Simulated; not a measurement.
Input:

```
CELL_PARAMETERS angstrom
     -0.04267     3.01622     3.10135
      3.01622    -0.04267     3.10135
      2.97355     2.97355     0.00000
ATOMIC_POSITIONS crystal
  Zn 0.50233 0.50233 0.49767
  Te 0.24767 0.24767 0.25233
```

The numbers are results of r2SCAN with spin-orbit coupling, rigid bands (plane waves, PAW), not measurements. Condition of this run: uniaxial stress along [110] of 2 GPa (compression positive) (the target of the relaxation). Geometry: cell and atoms relaxed with r2SCAN, then loaded as said.

Predict the electron conductivity mass (n e² τ/σ) at 300 K, by direction if it differs.

0.120 mₑ from σ_xx = σ_yy, and nearly the same along z. Under this stress x and y are not principal axes: electrons are somewhat heavier along [110] and somewhat lighter perpendicular to it in the xy plane.

What conductivity effective mass do dilute holes have at 300 K?

0.27 (x), 0.27 (y), 0.49 (z) mₑ, from the diagonal elements of σ. The equal x and y values do not mean in-plane isotropy: σ_xy is large, and holes are much lighter along the stress axis [110] and much heavier perpendicular to it in the xy plane.

And the band gap?

1.48 eV at this level; semilocal functionals usually fall short of the measured gap.

Rigid bands, one relaxation time for all states, no polarons.
